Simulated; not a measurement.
Base system: HgS (space group P3_221, No. 154; made of chains).

```yaml
crystal:
  lattice:
    - [4.14011, 0.00000, 0.00000]
    - [-2.07006, 3.58544, 0.00000]
    - [0.00000, 0.00000, 9.40861]
  atoms:
    - { symbol: Hg, position: [0.71056, 0.00000, 0.66667] }
    - { symbol: Hg, position: [0.00000, 0.71056, 0.33333] }
    - { symbol: Hg, position: [0.28944, 0.28944, 0.00000] }
    - { symbol: S, position: [0.49956, 0.00000, 0.16667] }
    - { symbol: S, position: [0.00000, 0.49956, 0.83333] }
    - { symbol: S, position: [0.50044, 0.50044, 0.50000] }
```

Levels (PAW, earlier PAW set): PBEsol (420 eV, without spin-orbit coupling); HSE06 (420 eV, without spin-orbit coupling).

Its gap is 1.23 eV with PBEsol and 2.11 eV with HSE06.

One thing is altered: every Hg is replaced by Pb; the structure is relaxed again and turns from chains into rock salt (Fm-3m).

With PBEsol the gap becomes 0.20 eV.

### Question
If the HSE06 correction stayed the same, what would the HSE06 gap be, and what does the HSE06 run give?

### Answer
A rigid correction of +0.88 eV gives 1.08 eV. The HSE06 run gives 0.73 eV, so the correction itself changes by -0.35 eV.

Single points use the geometry relaxed with PBEsol. The hybrid gap comes from the SCF mesh plus the semilocal run's edge points and a few special points and is an upper bound. With Hg and Pb present, leaving out spin-orbit coupling can change the band edges. Whether these cells are dynamically stable was not tested. PbS left the parent's chain structure for rock salt on relaxing, so the gaps differ by structure as well as by element. No dispersion term is included in the PBEsol runs. The zero or small gap of PbS can change with the level of theory.
